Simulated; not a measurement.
A bare wurtzite AlN nanowire along [0001], 108 atoms a period, relaxed period 5.051 Å, atoms relaxed at each strain.

```
strain  energy (meV a period)  axial force (nN)
------  ---------------------  ----------------
-0.015                 +209.8             -8.69
+0.015                 +216.1             +9.27
```

Calculation: PBE (plane waves to 420 eV, PAW). Mesh 1×1×6. No spin polarisation, so a magnetic state wasn't tested. Periodic along z alone, with about 11 Å of vacuum beside it. An idealised model, cut from the bulk lattice. Symmetry and one short period hold its shape; lower forms weren't sought. Buckling under compression is shut out by symmetry and the short period. Energies are free energies at a Fermi–Dirac width of 0.02 eV, from the unstrained cell.

Largest distance between nuclei across the axis 15.8 Å.

### Question
Work out the axial stiffness dF/dε in two ways, and what it means for a modulus.

### Answer
From the forces: (+9.27 − (-8.69))/0.030 = 599 nN. From the energies: (E₊ + E₋)/(ε² c) = 0.4259 eV/(0.015² × 5.051 Å) = 374.8 eV/Å. Converted to nN, this agrees with the force route to within 1 %. A modulus needs an area, which is a convention at this size: a disc as wide as the nuclei (15.8 Å) gives 306 GPa, one 2.5 Å wider 228 GPa.
